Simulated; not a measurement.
Base system: KCl in the rock salt structure (space group Fm-3m, No. 225).

```xyz
2
Lattice="0.0000 3.1907 3.1907 3.1907 0.0000 3.1907 3.1907 3.1907 0.0000" Properties=species:S:1:pos:R:3 pbc="T T T"
K      0.0000     0.0000     0.0000
Cl     3.1907     3.1907     3.1907
```

Cartesian axes are those of the cell as printed.

All numbers come from plane-wave PAW DFT at the PBE level (unnamed code 420 eV), spin-orbit coupling left out.

Modification: uniaxial strain ε_zz = +3.00 %, all other strain components held at zero; the atoms relax in the strained cell.

Problem. What does the calculation give for the stress after the change?

Solution. The stress (xx, yy, zz, yz, xz, xy; compression positive) comes out as (-0.18, -0.18, -0.87, 0.00, 0.00, 0.00) GPa.

No phonon test of stability was made.
